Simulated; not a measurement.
Take Mg3PbO in the anti-perovskite structure (space group Pm-3m, No. 221; a = 4.385 Å; a hypothetical phase, not in the database extracts checked) as the base. Axes: x, y, z lie along the cube axes.

Modification: tensile biaxial strain of 1.64 % in the plane normal to [001], as in epitaxy on a mismatched substrate; the out-of-plane cell vector and the atoms relax.

Levels (PAW): PBEsol (420 eV, no spin-orbit coupling); r2SCAN (500 eV, no SOC).

The geometry is relaxed with PBEsol.

```
Item               Result
---------------  --------
PBEsol pressure  -1.3 GPa
```

With r2SCAN at the same geometry, the pressure is more negative by 0.5 GPa, at -1.8 GPa.

Single points use the geometry relaxed with PBEsol. Their cutoffs differ, which shifts pressures a little. Without a gap, meshes like the base's 11×11×11 leave anisotropic stresses uncertain by several tenths of a GPa, and small strain energies with them. No phonon test of stability was made. The final runs are not spin-polarised.
